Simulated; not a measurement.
Base system: Mg3PbO in the anti-perovskite structure (space group Pm-3m, No. 221; a = 4.3848 Å; a hypothetical phase, not in the database extracts checked).

Now apply this change: a hydrostatic pressure of 0.3 GPa.

Levels (PAW): PBEsol (420 eV, no spin-orbit coupling); PBEsol+SOC (420 eV, with spin-orbit coupling).

The geometry is relaxed with PBEsol.

| Property | Value |
|---|---|
| PBEsol pressure | 0.3 GPa |

With PBEsol+SOC at the same geometry, the pressure drops by 0.3 GPa to 0.0 GPa.

Single points use the geometry relaxed with PBEsol. Differences between runs with and without spin-orbit coupling are approximate. Load acts through the strain it causes; cell and atoms are relaxed under it. Stability against distortions was not tested. The runs without spin-orbit coupling are not spin-polarised.
